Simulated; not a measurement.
Base system: GaN in the wurtzite structure (space group P6_3mc, No. 186; a = 3.183 Å, c = 5.186 Å).

Perturbation: cell and atoms relaxed at a pressure of 4.2 GPa.

Levels (PAW, earlier PAW set): PBEsol (420 eV, spin-orbit coupling left out); PBEsol+SOC (420 eV, spin-orbit coupling included).

The geometry is relaxed with PBEsol.

| Item | Result |
|---|---|
| PBEsol lowest conduction level above the VBM at special points | Γ 2.02 eV; A 4.34 eV; L 4.36 eV; K 4.99 eV |
| PBEsol valence-band top at Γ | 0.00, 0.00, -0.05 eV |
| PBEsol electron mass | 0.17 mₑ along c, 0.18 mₑ across (at Γ) |

With PBEsol+SOC at the same geometry, the lowest conduction level above the VBM at special points changes from Γ 2.02 eV; A 4.34 eV; L 4.36 eV; K 4.99 eV to Γ 2.01 eV; A 4.34 eV; L 4.36 eV; K 4.99 eV; the valence-band top at Γ (three highest Kramers pairs, from the VBM) remains 0.00, 0.00, -0.05 eV; the electron mass remains 0.17 mₑ along c, 0.18 mₑ across (at Γ).

Single points use the geometry relaxed with PBEsol. The spin-orbit shifts are approximate. The levels and masses belong to the bands next to the band gap. Load acts through the strain it causes; cell and atoms are relaxed under it. Effective masses come from finite differences of ±0.01 Å⁻¹. Stability against distortions was not tested. Tetrahedral semiconductors of this kind turn to denser phases somewhere between about 1 and 50 GPa; those were not computed, so compressed cells here can lie past the real transition.
